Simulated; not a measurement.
Functionals compared on a constructed model of the (111) surface of fcc Rh, a pseudomorphic layer of Ga in the host's stacking (bottom of the slab: a bare face, its two planes held), in the program (plane waves, PAW). The structure was relaxed with PBE; the other rows are single points on it. Cutoff 420 eV.

Model: 7-atom slab, 13.3 Å thick at the start with caps and adatoms (thin: gaps and levels are the slab's own), 16x16x1 mesh, Fermi-Dirac 0.1 eV, dipole correction, 2 atoms held, the rest relaxed; held to the start's symmetry, so lower structures may exist; no spin, no spin-orbit, no U. It is one candidate, not shown to be the stable structure of the face. These notes are the PBE run's.

```tsv
functional	work function of the top face (eV)	rough cost of the single point
PBE	4.45	–
RPBE	___	around 16 core-seconds (rough)
```

Problem. Complete the blanks.

Solution. 
- RPBE, work function of the top face (eV): 4.33

The program is a quantum-chemistry and plane-wave code.
